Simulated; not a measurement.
A 95-atom cell of Ni on the Ga site + N vacancy in wurtzite GaN, charge −1, off equilibrium (a step of a relaxation). Method: PBE, PAW (plane waves to 420 eV). 2×2×2 shifted k-points, spin-polarised from a moment of 1 μB. The relaxation began from the geometry relaxed at the charge before, with small random moves.

```
95
Lattice="9.655 0.000 0.000 0.000 11.149 0.000 0.000 0.000 10.486" Properties=species:S:1:pos:R:3 pbc="T T T"
Ni    -0.029     1.811     5.228
Ga     0.012     3.720     2.720
Ga     1.594     0.946     2.653
Ga     1.540     4.590     5.200
N     -0.011     1.895     1.987
N      1.614     0.944     4.612
N      1.589     4.648     1.992
Ga    -0.002     1.861    10.465
Ga     0.019     3.688     7.820
Ga     1.588     0.928     7.846
Ga     1.610     4.651    10.480
N     -0.008     1.876     7.202
N      0.002     3.727     9.825
N      1.607     0.933     9.832
N      1.598     4.642     7.166
Ga    -0.002     7.416     5.243
Ga     0.000     9.301     2.635
Ga     1.601     6.498     2.632
Ga     1.598    10.259     5.244
N      0.001     7.433     1.984
N      0.004     9.279     4.610
N      1.602     6.460     4.608
N      1.604    10.232     1.981
Ga     0.000     7.439    10.489
Ga    -0.003     9.297     7.859
Ga     1.604     6.504     7.856
Ga     1.608    10.226    10.493
N     -0.002     7.437     7.217
N      0.000     9.293     9.841
N      1.607     6.505     9.836
N      1.613    10.224     7.221
Ga     3.208     1.876     5.253
Ga     3.219     3.718     2.626
Ga     4.824     0.936     2.630
Ga     4.842     4.646     5.244
N      3.218     1.871     1.968
N      3.182     3.735     4.612
N      4.827     0.954     4.601
N      4.829     4.648     1.979
Ga     3.214     1.864    10.483
Ga     3.213     3.716     7.854
Ga     4.825     0.933     7.866
Ga     4.830     4.647    10.486
N      3.227     1.862     7.213
N      3.214     3.724     9.830
N      4.830     0.931     9.840
N      4.831     4.646     7.216
Ga     3.214     7.437     5.244
Ga     3.212     9.298     2.636
Ga     4.829     6.509     2.627
Ga     4.824    10.236     5.240
N      3.210     7.435     1.987
N      3.211     9.290     4.610
N      4.825     6.504     4.603
N      4.827    10.223     1.984
Ga     3.218     7.439    10.491
Ga     3.216     9.296     7.868
Ga     4.827     6.502     7.869
Ga     4.830    10.222    10.494
N      3.220     7.431     7.220
N      3.218     9.292     9.844
N      4.827     6.507     9.843
N      4.828    10.222     7.219
Ga     6.442     1.849     5.242
Ga     6.446     3.721     2.620
Ga     8.043     0.965     2.651
Ga     8.143     4.551     5.212
N      6.436     1.869     1.969
N      6.457     3.747     4.593
N      8.033     0.934     4.581
N      8.057     4.635     1.976
Ga     6.439     1.863    10.479
Ga     6.450     3.712     7.848
Ga     8.065     0.929     7.845
Ga     8.050     4.650    10.478
N      6.433     1.861     7.214
N      6.438     3.720     9.827
N      8.044     0.932     9.832
N      8.050     4.655     7.164
Ga     6.445     7.431     5.247
Ga     6.444     9.299     2.634
Ga     8.052     6.503     2.634
Ga     8.058    10.257     5.236
N      6.443     7.436     1.986
N      6.439     9.293     4.609
N      8.055     6.459     4.606
N      8.048    10.233     1.980
Ga     6.438     7.435    10.492
Ga     6.439     9.297     7.864
Ga     8.047     6.500     7.851
Ga     8.046    10.228    10.496
N      6.441     7.435     7.220
N      6.436     9.293     9.841
N      8.047     6.501     9.832
N      8.045    10.228     7.218
```

Which atoms (counted from 1) feel the largest forces, and how much energy is released by the end of this relaxation?


```tsv
atom	Fx	Fy	Fz	size (eV/Å)
N70	-0.96	-0.18	0.12	0.98
Ni1	0.17	0.82	-0.25	0.88
N6	0.81	-0.13	-0.21	0.85
N37	0.71	-0.09	-0.34	0.79
N12	0.14	-0.41	0.54	0.69
N79	0.13	-0.11	0.63	0.65
```
Relaxation lowers the energy by 0.47 eV.
